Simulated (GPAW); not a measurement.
**σyy against uniaxial strain in zinc-blende SiC (space group 216): C12 (GPAW, PBE)**

```
CELL_PARAMETERS angstrom
      0.00000     2.19456     2.19456
      2.16164     0.00000     2.19456
      2.16164     2.19456     0.00000
ATOMIC_POSITIONS crystal
  Si 0.00000 0.00000 0.00000
  C  0.75000 0.75000 0.75000
```

Method: PBE, GPAW PAW datasets PBE (gpaw-data 1.0.1) (plane waves; GPAW). Settings: mode = pw; ecut = 1040 eV; xc = PBE; kpts = 14 14 14; mesh shift (steps) = 0 0 0; occupations.name = fermi-dirac; occupations.width = 0.01 eV; nbands = -8; convergence.density = 1e-06 e/electron; convergence.energy = 1e-06 eV/electron; convergence.bands = -6; symmetry.symmorphic = false; symmetry.tolerance = 0.0005; maxiter = 150. The cell above is the first row's. The rows stretch one cube axis (x) by the strain ε and hold the other two. Stress is positive in tension. In all rows fractional positions and the k mesh are held.

| ε (%) | σyy (GPa) |
|---|---|
| -1.5 | ? |
| -1.0 | -1.22 |
| -0.5 | -0.54 |
| 0.0 | 0.11 |
| 0.5 | 0.74 |
| 1.0 | 1.33 |
| 1.5 | 1.90 |
| 2.0 | 2.44 |

**Question.** Fit σyy against ε with a parabola, and predict the withheld value at ε = -1.5.

**Answer.** Least squares gives σyy = 0.112 + 1.2762·ε - 0.0562·ε². Residuals (row less fit): 0.000, 0.000, -0.002, 0.004, -0.002, 0.000, 0.000; standard error 0.002 (degrees of freedom: 4). The slope at ε = 0, 1.2762 GPa per cent, gives C12 ≈ 100 × 1.2762 = 128 GPa, for the static lattice. At the withheld row, σyy = 0.112 + 1.2762 × (-1.5) - 0.0562 × (-1.5)² = -1.929 GPa. The calculation gives -1.93 GPa, which the fit meets to the printed digits. The row lies outside the fitted rows, so this is an extrapolation.

Carrying the step between the two nearest rows on in a straight line would have given -1.90, off by 0.03; series whose last step already gives the withheld value aren't shown. The reference cell has the volume at which an earlier scan in this program and functional put its minimum by a fit. This is the 3C polytype. The runs keep the symmetry of the cell, so they don't test it for distortions. The unstrained cell stands at a pressure of -0.11 GPa, and the constants belong to that pressure. By symmetry this strain leaves no force on the atoms; the largest in the rows is 0.000 eV/Å. Cutoffs and mesh are single choices, not tested for convergence of this quantity. Series with a scatter that would blur these digits, or in which a gap closes, are not shown. Strain series were run only where this level's volume lies within 10 % of a first guess from the measured size.
